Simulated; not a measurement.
# Alloy series in W2C

Take W₂C (space group P-3m1, No. 164) as the base.

```
W2C
1.0
    3.03475     0.00000     0.00000
   -1.51737     2.62817     0.00000
    0.00000     0.00000     4.65634
C W
1 2
Direct
  0.00000   0.00000   0.00000
  0.33333   0.66667   0.25517
  0.66667   0.33333   0.74483
```

The other end (x = 1) is PbW₂ (space group P-3m1, No. 164; a hypothetical phase, not in the database extracts checked): 20.14 Å³/atom, gap zero; this end may not be an ambient phase.

Pb replaces a fraction x of C; each row is one arrangement (x, atoms in the cell, starting space group or random), fully relaxed.

Level of theory: DFT with PBE-D3(BJ), PAW potentials and a 420 eV plane-wave cutoff, no SOC.

Notes on the quantities. mixing energy: to 0.01 eV only: unlike meshes or grids; against an end that may be hypothetical.

```
variant                        volume per atom  mixing energy
-----------------------------  ---------------  -------------
base                                  12.38 Å³              –
x(Pb) = 0.5, 12 atoms, P2_1/m              ___            ___
x(Pb) = 0.75, 12 atoms, C2/m          18.42 Å³  +0.37 eV/atom
x(Pb) = 0.75, 12 atoms, P2/m          17.45 Å³  +0.14 eV/atom
```

Question: Some entries are withheld; estimate them.

Answer: 
- x(Pb) = 0.5, 12 atoms, P2_1/m, volume per atom: 15.28 Å³
- x(Pb) = 0.5, 12 atoms, P2_1/m, mixing energy: +0.05 eV/atom

Each cell is one ordered arrangement of few atoms, which overstates ordering effects compared with a random alloy. With Pb and W present, leaving out spin-orbit coupling can change the band edges. No phonon test of stability was made. The final runs are not spin-polarised. PbW2 changed shape or symmetry markedly on relaxing and may have left the parent's structure type. Under x(Pb) = 0.75, 12 atoms, C2/m and x(Pb) = 0.75, 12 atoms, P2/m the cell changed shape so far that it is another structure. The program warned that a D3 coordination switch lies within reach, so dispersion energies are less smooth here.
